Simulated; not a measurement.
The complex Ru vacancy + Zr on the Ru site in hcp Ru (the Ru site; Ru 2.66 Å away) and its isolated parts, neutral cells.

Level of theory: PBE, PAW (plane waves to 420 eV). Details: 48-site cell; 4×4×4 shifted k-points; not converged in cell size; the relaxation kept the symmetry of the starting site; flagged in the runs: for some of the defects a host that isn't quite at rest in this cell.

```csv
defect,charge,"E_f, elements as references (eV)"
Ru vacancy,0,2.78
Zr on the Ru site,0,-0.19
Ru vacancy + Zr on the Ru site,0,2.08
```

Binding energy, the parts less the complex: 2.78 + -0.19 − (2.08) = 0.51 eV, bound.
